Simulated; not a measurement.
Response to strain in CaO

The parent structure is CaO in the rock salt structure (space group Fm-3m, No. 225; a = 4.831 Å). Axes: x, y, z lie along the cube axes.

Strains are applied to the cell and any free atomic positions relax; under biaxial strain the out-of-plane vector relaxes too.

Level of theory: PBE (PAW; 420 eV plane waves; scalar-relativistic without spin-orbit coupling).

Candidates:
(a) biaxial strain −2.50 %, plane normal [111], relaxed out of plane
(b) biaxial strain +2.50 %, plane normal [111], relaxed out of plane
(c) biaxial strain +1.25 %, plane normal [111], relaxed out of plane

**Question.** Order them by out-of-plane strain, lowest first.

**Answer.** (b) biaxial strain +2.50 %, plane normal [111], relaxed out of plane (-1.33 %), (c) biaxial strain +1.25 %, plane normal [111], relaxed out of plane (-0.66 %), (a) biaxial strain −2.50 %, plane normal [111], relaxed out of plane (+1.33 %)

No phonon test of stability was made.
